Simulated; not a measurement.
Start from BeSe in the zinc blende structure (space group F-43m, No. 216; a = 5.1618 Å). Axes: x, y, z lie along the cube axes.

Method: plane-wave PAW DFT at the r2SCAN level (unnamed code 500 eV), no spin-orbit coupling.

Base values:

Band gap: 3.12 eV

One thing is altered: biaxial strain −1.86 %, plane normal [110], relaxed out of plane (Cartesian); in-plane vectors clamped, the third vector and the atoms free.

**Question.** What happens to the energy relative to the base?

**Answer.** The energy rises by 7.1 meV/atom.

**Question.** Estimate the effect on the band gap.

**Answer.** The band gap falls by 0.25 eV to 2.87 eV.

Whether these cells are dynamically stable was not tested.
